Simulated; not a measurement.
## A computed series for AlN: response to strain

The parent structure is AlN in the zinc blende structure (space group F-43m, No. 216; a = 4.403 Å). Axes: x, y, z lie along the cube axes.

Strains are applied to the cell and any free atomic positions relax; under biaxial strain the out-of-plane vector relaxes too.

The values are results of Kohn–Sham DFT with the PBE functional, run with PAW and 420 eV plane waves, no spin-orbit coupling, not measurements.

Notes on the quantities. in-plane stress: mean in-plane stress (compression positive).

```json
[
 {"case": "base", "in-plane stress": "–", "band gap": "3.31 eV"},
 {"case": "biaxial strain −1.67 %, plane normal [111], relaxed out of plane", "in-plane stress": "+8.5 GPa", "band gap": "3.25 eV"},
 {"case": "biaxial strain −1.25 %, plane normal [111], relaxed out of plane", "in-plane stress": "+6.3 GPa", "band gap": "3.27 eV"},
 {"case": "biaxial strain −0.42 %, plane normal [111], relaxed out of plane", "in-plane stress": "+2.0 GPa", "band gap": "3.30 eV"},
 {"case": "biaxial strain +0.42 %, plane normal [111], relaxed out of plane", "in-plane stress": "-2.0 GPa", "band gap": "3.28 eV"},
 {"case": "biaxial strain +0.83 %, plane normal [111], relaxed out of plane", "in-plane stress": "-3.8 GPa", "band gap": "3.24 eV"},
 {"case": "biaxial strain +1.25 %, plane normal [111], relaxed out of plane", "in-plane stress": "-5.7 GPa", "band gap": "3.21 eV"},
 {"case": "biaxial strain +1.67 %, plane normal [111], relaxed out of plane", "in-plane stress": "-7.5 GPa", "band gap": "3.18 eV"},
 {"case": "biaxial strain +2.08 %, plane normal [111], relaxed out of plane", "in-plane stress": "-9.2 GPa", "band gap": "3.14 eV"},
 {"case": "biaxial strain +2.50 %, plane normal [111], relaxed out of plane", "in-plane stress": "-10.8 GPa", "band gap": "3.11 eV"}
]
```

Whether these cells are dynamically stable was not tested. This is not the structure that AlN has at room temperature and ambient pressure.
